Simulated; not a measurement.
Start from CsPbBr₃ in the cubic perovskite structure (space group Pm-3m, No. 221; a = 6.003 Å). Axes: x, y, z lie along the cube axes.

Method: PBE, PAW, cutoff 420 eV, scalar-relativistic without spin-orbit coupling.

Strains are applied to the cell and any free atomic positions relax; under biaxial strain the out-of-plane vector relaxes too.

One change was made to it. Results:

The volume per atom grows by 0.78 Å³ (43.26 Å³ → 44.04 Å³); the energy goes up by 3.3 meV/atom.

Task: Which of these changes matches the shifts?
A) biaxial strain +2.50 %, plane normal [111], relaxed out of plane
B) biaxial strain +2.00 %, plane normal [111], relaxed out of plane
C) biaxial strain +1.00 %, plane normal [111], relaxed out of plane

Result: A, biaxial strain +2.50 %, plane normal [111], relaxed out of plane. For comparison, the volume per atom in the other runs: biaxial strain +2.00 %, plane normal [111], relaxed out of plane gives 43.87 Å³; biaxial strain +1.00 %, plane normal [111], relaxed out of plane gives 43.57 Å³.

Stability against distortions was not tested. Many cubic perovskites are stable only at high temperature; tilts and polar distortions were not tested. This is not the structure that CsPbBr3 has at room temperature and ambient pressure.
